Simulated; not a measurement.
S on the 1x1 (110) surface of bcc Ta, one in a 1x1 cell, energies for each (7.8 Å²). Energies are against ⅛ S8(g), without zero-point or thermal terms; each row is named by its start.

Level of theory: PBE (plane waves to 420 eV, PAW).

Slab: 4 Ta atoms (one a layer), 6.8 Å thick at the start under the adsorbate (thin: gaps and levels are the slab's own); k 10x10x1, smearing 0.1 eV, dipole-corrected; 2 atoms held, the rest relaxed; each run with such symmetry as its start has; spin where the adsorbate may keep a moment, no spin-orbit, no U, no dispersion correction.

A negative adsorption energy means that the adsorbate is more stable on the surface than in its reference. Heights count from the host atoms within 0.3 Å of the top one. "Bonded to" counts neighbours within a loose cutoff, so some are much farther than the nearest.

```json
[
 {"starting site": "top Ta", "E_ads (eV)": "-0.64", "height (Å)": "2.34", "nearest host atom (Å)": "Ta 2.34", "bonded to": "Ta", "Δ work function (eV)": "0.67", "lateral drift (Å)": "0.0", "moment (μB)": "0.0"},
 {"starting site": "hollow Ta-Ta-Ta", "E_ads (eV)": "-2.00", "height (Å)": "1.74", "nearest host atom (Å)": "Ta 2.45", "bonded to": "4 Ta", "Δ work function (eV)": "(withheld)", "lateral drift (Å)": "0.2", "moment (μB)": "–"},
 {"starting site": "bridge Ta-Ta (span 2.9 Å)", "E_ads (eV)": "-1.52", "height (Å)": "1.92", "nearest host atom (Å)": "Ta 2.40", "bonded to": "4 Ta", "Δ work function (eV)": "0.61", "lateral drift (Å)": "0.0", "moment (μB)": "–"},
 {"starting site": "bridge Ta-Ta (span 3.3 Å)", "E_ads (eV)": "(withheld)", "height (Å)": "(withheld)", "nearest host atom (Å)": "Ta 2.43", "bonded to": "4 Ta", "Δ work function (eV)": "–", "lateral drift (Å)": "0.0", "moment (μB)": "–"}
]
```

**Question.** Complete the blanks.

**Answer.** 
- hollow Ta-Ta-Ta, Δ work function (eV): 0.66
- bridge Ta-Ta (span 3.3 Å), E_ads (eV): -1.91
- bridge Ta-Ta (span 3.3 Å), height (Å): 1.78
